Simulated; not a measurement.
Band offsets of CdSe less CdS at a (110) junction, both in the zinc blende type (CdS and CdSe held in this type, which need not be the stable form) on the lattice of CdS, plain interfaces, from a 7/7 superlattice relaxed at PBE. Every level ran on that geometry; hybrids on coarser meshes.

Values marked by level come from PBE (plane waves to 420 eV, PAW); r2SCAN (plane waves to 500 eV, PAW); HSE06 (plane waves to 420 eV, PAW); HSE06 with spin-orbit coupling (plane waves to 420 eV, PAW). Geometries and values that name no level are of the first. Values not marked SOC have no spin–orbit coupling; PBE gaps are too small against experiment. Its k-point mesh 6×4×1, Fermi–Dirac width 0.01 eV. HSE06 ran on meshes of its own (5×4×5, 4×3×1, 4×3×4); its edges and gaps are taken over the mesh and over extra points off it, mostly where PBE has its edges.

```
level                     valence offset (eV)  conduction offset (eV)  alignment
------------------------  -------------------  ----------------------  ---------
PBE                                     +0.58                   -0.05          –
r2SCAN                                  +0.60                   -0.02          –
HSE06 edges, PBE line-up                    …                       …          …
HSE06                                       …                       …          –
HSE06+SOC                                   …                       …          –
```

Task: Fill in the missing entries.

Result: 
- HSE06 edges, PBE line-up, valence offset (eV): +0.66
- HSE06 edges, PBE line-up, conduction offset (eV): -0.09
- HSE06 edges, PBE line-up, alignment: type I
- HSE06, valence offset (eV): +0.69
- HSE06, conduction offset (eV): -0.06
- HSE06+SOC, valence offset (eV): +0.76
- HSE06+SOC, conduction offset (eV): -0.06

Against the last row, PBE's valence offset differs by -0.18 eV and its conduction offset by +0.01 eV (PBE less that row).
